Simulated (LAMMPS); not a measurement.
MD of liquid Si at zero pressure, 1728 atoms, started from the melt; each row is its own run.

Model: classical MD, pair style tersoff/mod, file Si.tersoff.mod (LAMMPS).

| T (K) | D(Si) (cm²/s) |
|---|---|
| 1350 | 1.79e-5 |
| 1520 | 4.88e-5 |
| 1690 | 7.77e-5 |
| 2110 | 0.000138 |
| 2190 | 0.000168 |
| 2360 | 0.000185 |
| 2700 | 0.000245 |

Fit an Arrhenius law, ln y = a + b / x, to these rows (x is the first column, y the second) and predict the run at x = 1860.

Least squares gives a = -5.7125 and b = -6682. The slope times kB gives an activation energy of 0.58 eV. At x = 1860 the fit predicts 9.10e-5 cm²/s. The run itself gave (9.9 ± 0.2) × 10^-5 cm²/s, so the fit is 8.5 % low.

Caution (row 1350): enthalpy drifts during the constant-pressure average: a transition or slow ageing. Its D is thus not that of a settled liquid, and this low point at the end of the range makes the fitted slope, and so the activation energy, steeper than the other rows alone would.

Caution (rows 1350; 1520; 1690, the last only just): this liquid lies under the melting point of about 1710 K that Si.tersoff.mod gives, so it is undercooled.

Errors of D are the spread over four groups of atoms in one short run; a floor of about 5 %, a picked value, is safer.
